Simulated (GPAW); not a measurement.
A self-consistent single point of TeMoWSe2S (P3m1, 12 atoms in the cell) with GPAW.

Computed with LDA (Perdew-Wang 92), GPAW PAW datasets LDA (gpaw-data 1.0.1) (plane waves; GPAW).

The change in words: lattice scaled by 1.015. Reference geometry:
```
TeMoWSe2S
1.0
    3.34074     0.00000     0.00000
   -1.67037     2.89317     0.00000
    0.00000     0.00000    38.08671
Te Mo W Se S
2 2 2 4 2
Direct
  0.33333   0.66667   0.70736
  0.33333   0.66667   0.60776
  0.33333   0.66667   0.09391
  0.66667   0.33333   0.65758
  0.33333   0.66667   0.46965
  0.66667   0.33333   0.28181
  0.66667   0.33333   0.05015
  0.66667   0.33333   0.42567
  0.66667   0.33333   0.13768
  0.66667   0.33333   0.51361
  0.33333   0.66667   0.32179
  0.33333   0.66667   0.24179
```

Reference input (self-consistent single point, DFT LDA (Perdew-Wang 92), plane waves, GPAW PAW datasets LDA (gpaw-data 1.0.1)): mode = pw; ecut = 600 eV; xc = LDA; kpts = 7 7 1; mesh shift (steps) = 0 0 0; occupations.name = fermi-dirac; occupations.width = 0.05 eV; nbands = -4; convergence.density = 1e-05 e/electron; convergence.bands = -2; symmetry.symmorphic = false; symmetry.tolerance = 0.0005. This run's input differs from it in these lines:

```diff
@@ -5,17 +5,17 @@
 atoms = Atoms(['Te', 'Te', 'Mo', 'Mo', 'W', 'W', 'Se', 'Se', 'Se', 'Se', 'S', 'S'],
-              cell=[[3.340740, 0.000000, 0.000000],
-                    [-1.670370, 2.893166, 0.000000],
-                    [0.000000, 0.000000, 38.086710]],
-              positions=[[-0.000002, 1.928778, 26.941015],
-                         [-0.000002, 1.928778, 23.147579],
-                         [-0.000002, 1.928778, 3.576723],
-                         [1.670372, 0.964388, 25.045059],
-                         [-0.000002, 1.928778, 17.887423],
-                         [1.670372, 0.964388, 10.733216],
-                         [1.670372, 0.964388, 1.910049],
-                         [1.670372, 0.964388, 16.212370],
-                         [1.670372, 0.964388, 5.243778],
-                         [1.670372, 0.964388, 19.561715],
-                         [-0.000002, 1.928778, 12.255922],
-                         [-0.000002, 1.928778, 9.208986]],
+              cell=[[3.390851, 0.000000, 0.000000],
+                    [-1.695426, 2.936563, 0.000000],
+                    [0.000000, 0.000000, 38.658011]],
+              positions=[[-0.000002, 1.957710, 27.345131],
+                         [-0.000002, 1.957710, 23.494793],
+                         [-0.000002, 1.957710, 3.630374],
+                         [1.695427, 0.978853, 25.420735],
+                         [-0.000002, 1.957710, 18.155735],
+                         [1.695427, 0.978853, 10.894214],
+                         [1.695427, 0.978853, 1.938699],
+                         [1.695427, 0.978853, 16.455556],
+                         [1.695427, 0.978853, 5.322435],
+                         [1.695427, 0.978853, 19.855141],
+                         [-0.000002, 1.957710, 12.439761],
+                         [-0.000002, 1.957710, 9.347120]],
               pbc=True)
```

Output, abridged:

```
     iter     time        total  log10-change:
                         energy   eigst   dens
iter:   1 --:--:--   -93.052330   +0.26
iter:   2 --:--:--   -92.446794   -0.71  -1.19
iter:   3 --:--:--   -91.081341   -0.65  -1.22
iter:   4 --:--:--   -90.716442   -0.91  -1.33
iter:   5 --:--:--   -90.894742   -1.22  -1.46
   [... 5 lines left out ...]
iter:  11 --:--:--   -91.406038   -0.86  -1.86
iter:  12 --:--:--   -90.516105   -1.51  -1.55
iter:  13 --:--:--   -90.450516   -2.27  -2.07
iter:  14 --:--:--   -90.437426   -2.59  -2.27
iter:  15 --:--:--   -90.423355c  -2.56  -2.35
iter:  16 --:--:--   -90.410921c  -1.75  -2.48
   [... lines left out ...]
iter:  41 --:--:--   -90.401878c  -3.22  -4.94
iter:  42 --:--:--   -90.401860c  -3.14  -4.98
iter:  43 --:--:--   -90.401856c  -2.73  -5.22c
iter:  44 --:--:--   -90.401857c  -2.86  -5.39c
iter:  45 --:--:--   -90.401858c  -2.58  -5.53c
iter:  46 --:--:--   -90.401858c  -2.55  -5.64c
iter:  47 --:--:--   -90.401858c  -2.69  -5.70c
   [... 60 lines left out ...]
iter: 108 --:--:--   -90.401857c  -6.96  -11.31c
iter: 109 --:--:--   -90.401857c  -7.05  -11.34c
iter: 110 --:--:--   -90.401857c  -7.16  -11.37c
iter: 111 --:--:--   -90.401857c  -7.35  -11.39c
iter: 112 --:--:--   -90.401857c  -7.49c -11.44c
Converged after 112 iterations.

Dipole moment: (-1.132814, 0.654031, -0.937418) |e|*Ang

Energy contributions relative to reference atoms: (reference = -1752064.693238)

Kinetic:        -16.966233
Potential:       -5.044994
External:        +0.000000
XC:             -68.173178
Entropy (-ST):   -0.002082
Local:           -0.216410
SIC:             +0.000000
--------------------------
Free energy:    -90.402898
Extrapolated:   -90.401857

Showing only first 2 kpts
 Kpt  Band  Eigenvalues  Occupancy
  0    50      3.13271    2.00000
  0    51      3.23791    2.00000
  0    52      5.05693    0.00000
  0    53      5.05699    0.00000

  1    50      2.83836    2.00000
  1    51      3.02018    2.00000
  1    52      4.90999    0.00000
  1    53      4.94933    0.00000

Fermi level: 3.90435

Gap: 0.410 eV
Transition (v -> c):
   [... lines left out ...]
Direct gap: 0.650 eV
   [... lines left out ...]
  6 Se   -0.00000    0.00000    1.33329
  7 Se    0.00000    0.00000    1.36142
  8 Se   -0.00000    0.00000   -1.27066
  9 Se    0.00000   -0.00000   -1.28886
 10 S     0.00000    0.00000   -1.26962
 11 S     0.00000   -0.00000    1.28700

Stress tensor:
     0.050064     0.000000     0.000000
     0.000000     0.050064    -0.000000
     0.000000    -0.000000     0.051103
Stress (GPa, Voigt): [ 8.0212  8.0212  8.1876 -0.      0.      0.    ]
```

The run converged in 112 iterations. GPAW prints stress with tension positive. Against the reference run the free energy rises by 58.0 meV/atom, the pressure goes from -5.11 to -8.08 GPa, the largest force goes from 0.788 to 1.361 eV/Å and the gap on the mesh goes from 0.422 to 0.410 eV. The cell holds a stack of four layers with a wide vacuum, which is scaled too, so stress and pressure are averages over a volume that includes the vacuum and aren't those of a bulk crystal. The 7 × 7 × 1 mesh leaves out the K point, so the true gap can be smaller, and so small a change in it isn't resolved.

The starting cell comes from a database of computed structures (which also holds hypothetical and non-ambient phases and stackings), without a prior relaxation at this level. For this run, on top of that: lattice scaled by 1.015. Spin-orbit coupling is off. Forces in this geometry exceed 1 eV/Å.

Cost on one core of a shared machine: roughly 20 min.
